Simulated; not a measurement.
Zr-slab (2×2) on hBN (√7×√7), the two lattices twisted by 19.1°, started with no shift (layers strained to one cell); relaxed from a spacing of 2.1 Å with threefold symmetry kept and the outer two Zr layers held in plane, and another start can end elsewhere

Method: PBE+D3(BJ) (plane waves to 420 eV, PAW). Spin–orbit coupling is left out. Its k-point mesh 6×6×1, Fermi–Dirac width 0.05 eV. A dipole correction is on.

```
Item                                                                                                                                                                      Result
----------------------------------------------------------------------------------  --------------------------------------------------------------------------------------------
height from the highest hBN atom to the lowest Zr atom                                                                                                                    2.05 Å
step of the vacuum level across the stack (top less bottom)                                                                                                             +0.82 eV
in-plane strain of Zr-slab against the same thin slab relaxed alone                                                                                                       +5.4 %
interaction energy of the frozen layers                                                                                                                             -88.6 meV/Å²
interaction energy without the D3 term at this geometry                                                                                                             -46.4 meV/Å²
work functions of the lower and upper faces                                                                                                                     3.30 and 4.12 eV
estimate of the barrier from a rigid shift of the sheet's edges                     withheld, since binding this strong or this close can mix the sheet's bands with the metal's
work function of the lone, frozen Zr-slab's face towards hBN                                                                                                             4.01 eV
electron barrier by the Schottky–Mott rule, from the layers frozen as in the stack                                                                                       2.70 eV
```

```xyz
30
Lattice="6.6377 0.0000 0.0000 -3.3189 5.7484 0.0000 0.0000 0.0000 28.7800" Properties=species:S:1:pos:R:3 pbc="T T T"
B      0.4868     1.3563     9.2930
B      0.0000     3.8323     9.6264
B      2.8586     0.5358     9.6210
B      2.3536     3.0049     9.6210
B      1.9009     5.4918     9.2930
B      4.7443     2.2077     9.6210
B     -2.3877     4.6487     9.2930
N      1.4308     0.2530     9.3784
N      0.9307     2.7046     9.4091
N      0.5113     5.2022     9.4091
N      3.3189     1.9161     9.5652
N      2.8225     4.3828     9.3784
N      5.7032     1.1126     9.3784
N     -1.4420     3.5901     9.4091
Zr     0.0664     2.0230    11.6812
Zr    -1.6001     4.6795    11.6812
Zr     3.3189     1.9161    12.0006
Zr     1.5337     4.7944    11.6812
Zr     1.6132     0.8841    14.2434
Zr     0.0000     3.8323    14.2117
Zr     5.0655     0.9550    14.2434
Zr     3.2779     3.9093    14.2434
Zr     0.0000     1.9161    16.7982
Zr    -1.6594     4.7904    16.7982
Zr     3.3189     1.9161    16.7805
Zr     1.6594     4.7904    16.7982
Zr     1.6594     0.9581    19.1437
Zr     0.0000     3.8323    19.1514
Zr     4.9783     0.9581    19.1437
Zr     3.3189     3.8323    19.1437
```
